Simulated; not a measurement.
**Lattice parameter c of LaOF (P4/nmm, No. 129, 6 atoms in the cell; start mp-7100) at several levels of theory**

No measured value is used here.

Problem. Put these levels in order of the lattice parameter c that they give for LaOF (P4/nmm, No. 129, 6 atoms in the cell; start mp-7100), smallest first: LDA, PBE, r²SCAN.

Solution. LDA (5.711 Å), r²SCAN (5.825 Å), PBE (5.864 Å)

PBE: the relaxation could not lower the start's symmetry, so the cell can be a saddle point above a distorted one. Cutoffs differ between the levels. The program's density-functional and Hartree–Fock values are scalar-relativistic unless marked +SOC, with PAW data made under PBE.

A start named mp-… is a Materials Project structure, which need not be a measured phase.
